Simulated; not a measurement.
Consider HgSe in the zinc blende structure (space group F-43m, No. 216; a = 6.2600 Å). Axes: x, y, z lie along the cube axes.

Method: PBE, PAW, cutoff 420 eV, no spin-orbit coupling.

Strains are applied to the cell and any free atomic positions relax.

One change was made to it. Results:

The pressure (mean of the normal stresses, compression positive) goes from zero to -0.2 GPa; the energy stays essentially unchanged.

Problem. Name the change that was made.
A) uniaxial strain ε_zz = +0.50 %
B) uniaxial strain ε_zz = −2.00 %
C) uniaxial strain ε_zz = +3.00 %
D) uniaxial strain ε_zz = +2.50 %

Solution. A, uniaxial strain ε_zz = +0.50 %. For comparison, the energy relative to the base in the other runs: uniaxial strain ε_zz = +3.00 % gives +4.4 meV/atom; uniaxial strain ε_zz = −2.00 % gives +2.0 meV/atom; uniaxial strain ε_zz = +2.50 % gives +3.1 meV/atom.

Whether these cells are dynamically stable was not tested. All final runs are without spin polarisation. Gaps under 0.05 eV, about the width of the smearing, are given as zero.
